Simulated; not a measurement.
Defect migration in MgS (Fm-3m): Mg vacancy, charge state -2. These are PBE, PAW (plane waves to 420 eV) values and carry that method's errors.

Cell of 64 host sites held at the relaxed PBE lattice; the Γ point alone; Fermi-Dirac width 0.01 eV, spin-restricted; finite-size errors left in. Energies are static. The charge state is imposed; whether it is stable for some Fermi level was not computed. Forms of the defect that were not tried may lie lower.

Barriers: single points on a 2×2×2 k-point mesh shifted by half a step at the bands' geometries.

The only route run: one Mg atom jumps into the vacancy from a nearby Mg site; the atom moves 3.54 Å along (0.00, -0.48, -0.48) of the unit cell; the moving atom starts with neighbours 2 S at 2.57, 2 S at 2.62, 2 S at 2.67 Å and ends with 2 S at 2.57, 2 S at 2.62, 2 S at 2.67 Å. Its barrier is 1.12 eV. The saddle point's order was not checked, and it lies on a symmetry element of the cell, where a band can be held. The defect has 12 equivalent sites to jump to, 3.70 Å away. Attempt frequency: take 10 THz as a typical guess.

### Question
Estimate the defect's diffusion coefficient at 800 K, how far it wanders in 10 years, and how much an error of 0.1 eV in the barrier would matter.

### Answer
kT = 0.0689 eV, so each jump happens at Γ = ν exp(−E/kT) = 1.0e13 × exp(−16.25) ≈ 8.8e+05 s⁻¹. For uncorrelated jumps in a cubic host D = z λ² Γ / 6 = 12 × (3.70e-8 cm)² × 8.8e+05 / 6 ≈ 2.4e-09 cm²/s. The root-mean-square distance is √(6Dt) ≈ 2 cm. An error of 0.1 eV changes D by a factor exp(0.1/kT) ≈ 4.3, and the distance by its square root. This is the isolated defect's own diffusivity; trapping, its concentration and zero-point motion are left out.
